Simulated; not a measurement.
Bond-angle distributions (per cent of the angles at each element, bins of 10°) of a relaxed model of amorphous In40O60 at 6.50 g/cm³. Method: PBE, scalar-relativistic without spin-orbit coupling (plane waves to 420 eV, PAW).

The cell was made by melting and quenching with the CHGNet potential and then relaxed with DFT. O atoms were pushed apart under 1.9 Å during the dynamics, to hinder bonds among them. The hot cell started wider than the set density and was brought back towards it in steps. It is the lowest in DFT energy of 4 quenches. It is a model cell: composition and starting density were chosen by hand, and all elements were melted together. No dispersion term was used. Its density started from a set value of 6.18 and ended at 6.50 g/cm³. Cooling (nominally 180 K/ps over its main leg) ran many orders faster than in experiment, which tends to leave more defects and strain. Values belong to this one cell and scatter from quench to quench. Volume and shape were free in the relaxation.

Neighbours within In-In 3.12 Å, In-O 2.60 Å, O-O 1.58 Å count as bonded. Two cations that share two anions don't count as bonded, nor two that share one unless they lie closer than In-In 3.04 Å.

| angle (°) | at In | at O |
|---|---|---|
| 50-60 | 0 | 0 |
| 60-70 | 1 | 0 |
| 70-80 | 16 | 0 |
| 80-90 | 26 | 9 |
| 90-100 | 15 | 29 |
| 100-110 | 10 | 18 |
| 110-120 | 6 | 17 |
| 120-130 | 7 | 15 |
| 130-140 | 3 | 6 |
| 140-150 | 5 | 3 |
| 150-160 | 3 | 2 |
| 160-170 | 6 | 1 |
| 170-180 | 2 | 1 |

They go with these counts of neighbours within the cut-offs, cation contacts included: In mean 5.5, most often 6; O mean 3.7, most often 4.
